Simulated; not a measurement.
Checking a run of the unnamed code on LaFeSb2 (P4/nmm, 8 atoms in the cell). The aim is a self-consistent single point with DFT, LDA (PW92), plane waves, PAW files made with PBE.

Cell that was meant: a = 4.4061 Å, b = 4.4061 Å, c = 10.2375 Å, α = 90.00°, β = 90.00°, γ = 90.00°.

Part of the input:

Unnamed-code input:
```yaml
  pseudopotentials: { paw: { folder: ./paw }, kind: paw }
scf:
  occupations: { method: methfessel_paxton, width: 0.05 eV }
  convergence: { dr2_threshold: 1.0e-01 eV }
output:
  forces: true
  eigenvalues: true
```

Log, with long lists cut:

```
WARN basis.ecutwfc = 420 eV, the default
   [... lines left out ...]
PAW frozen core: Sb, regenerated for the run's functional, and the local potential with it
Initial density: superposition of atomic densities (chi_scale 0.1, normalization cell, long waves kept (reshape's long-wave potential 0.11 eV rms))
Initial wavefunctions: pseudopotential atomic-orbital guess
Eigensolver: davidson
Functional: x = slater, c = lda
SCF iter   1: F=—  HF=-46350.525210 eV  |F-HF|=—  |Δ(HF+E_count)|=         —  Δρ=1.77e-1  dr2=2.01e2  ethr=3.10e-3  ⟨swp⟩=6.2  Hψ=4994  notcnv=0
all-band conjugate gradients solve this SCF's bands
preconditioner: auto → Kerker (q_TF=auto, 2.487 Å⁻¹)
SCF iter   2: F=—  HF=-46343.795616 eV  |F-HF|=—  |Δ(HF+E_count)|=    6.73e0  S|Δr|=    0.00e0  Δρ=6.85e-2  dr2=1.87e1  ethr=3.10e-3  ⟨swp⟩=4.4  Hψ=3898  notcnv=0  defer=100
   [... lines left out ...]
SCF iter   5: F=-46340.624062 eV  HF=-46340.631322 eV  |F-HF|=7.26e-3  |Δ(HF+E_count)|=   2.29e-2  S|Δr|=    0.00e0  Δρ=2.64e-3  dr2=1.33e-2  ethr=8.77e-5  ⟨swp⟩=13.9  Hψ=11408  notcnv=0
solved again in the potential of the output density, not every published eigenvalue holds within its bar: 1106 eigenvalues moved, the lowest at band 0 …
SCF 1 converged in 5 iterations: F = -46340.624062 eV  dr2 = 1.33e-2
Stability not checked (fill_not_monotonic)
Free energy (F): -46340.624062 eV
Internal energy: -46340.624632 eV  (E = F + TS)
E sigma→0 (E₀):  -46340.624205 eV
Entropy (-TS):   0.000570 eV (0.071 meV/atom)
Fermi energy:    12.123995 eV
--- Forces (eV/Å), atoms counted from 1 ---
  atom   1  La     0.00000000     0.00000000    -0.09959658
  atom   2  La     0.00000000     0.00000000     0.09959658
  atom   3  Fe    -0.00000000     0.00000000    -0.00000000
   [... lines left out ...]
  atom   8  Sb     0.00000000     0.00000000    -0.53590736
--- Stress (GPa, compression-positive) ---
       -7.238943       0.000000       0.000000
        0.000000      -7.238943       0.000000
        0.000000       0.000000      -6.574983
  P = ⅓ Tr σ = -7.0176 GPa (-70.176 kbar)
  The stress holds the Pulay correction. Without it, at fixed plane waves, as pw.x and ABINIT print it: P = -7.0451 GPa
```

Is this run sound? If not, what is wrong?

The results are close to the sound ones and would serve for rough work. The doubtful point is a convergence threshold that is too loose. A loop that stops early leaves an energy error of second order in the density error, but errors of first order in forces and stress. The run converged in 5 iterations without an error; against the sound input the free energy hardly moves (within 1 meV/atom), the pressure moves little (-7.00 to -7.02 GPa) and the largest force goes from 0.523 to 0.536 eV/Å.

An input that runs soundly differs in these lines (not the only fix; some lines may just follow from the change or write a value another way):
```diff
-  convergence: { dr2_threshold: 1.0e-01 eV }
```

With that input, the run converged in 11 iterations: free energy E − TS (on the zero of these files) -46340.6285 eV; Fermi level (on the code's own zero) 12.13 eV; pressure -7.00 GPa; largest force (vector length) 0.523 eV/Å (DFT, LDA (PW92), plane waves, PAW files made with PBE).

On the sound input: the starting cell comes from a database of computed structures (which also holds hypothetical and non-ambient phases and stackings), without a prior relaxation at this level. Its lattice was rescaled by a random factor within 2.5 % of one. Spin polarisation is off. With a pressure of about -7 GPa the cell is away from its equilibrium volume at this level. The unnamed code's pressure includes its estimate of the finite-basis (Pulay) stress.
